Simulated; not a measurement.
A structure of TiS2 on TiS2 (TiS2 octahedral (1T); facing atoms over hollows or bridges) off equilibrium:

```xyz
6
Lattice="3.3720 0.0000 0.0000 -1.6860 2.9202 0.0000 0.0000 0.0000 26.8200" Properties=species:S:1:pos:R:3 pbc="T T T"
S      1.6860     0.9734     9.0000
Ti     0.0000     0.0000    10.4300
S      0.0000     1.9468    11.8600
S      1.6860     0.9734    14.9600
Ti     0.0000     1.9468    16.3900
S      0.0000     0.0000    17.8200
```

Calculation: PBE (plane waves to 420 eV, PAW). Scalar-relativistic, without spin–orbit coupling; the runs are not spin-polarised. Its k-point mesh 15×15×1, Fermi–Dirac width 0.05 eV. A dipole correction is on.

Problem. What forces act on the atoms (eV/Å, in the order given)?

Solution. 
```json
[
 {"atom": "S1", "Fx": "0.000", "Fy": "0.000", "Fz": "-0.105"},
 {"atom": "Ti2", "Fx": "0.000", "Fy": "0.000", "Fz": "0.016"},
 {"atom": "S3", "Fx": "0.000", "Fy": "0.000", "Fz": "-0.006"},
 {"atom": "S4", "Fx": "0.000", "Fy": "0.000", "Fz": "-0.018"},
 {"atom": "Ti5", "Fx": "0.000", "Fy": "0.000", "Fz": "0.021"},
 {"atom": "S6", "Fx": "0.000", "Fy": "0.000", "Fz": "0.093"}
]
```
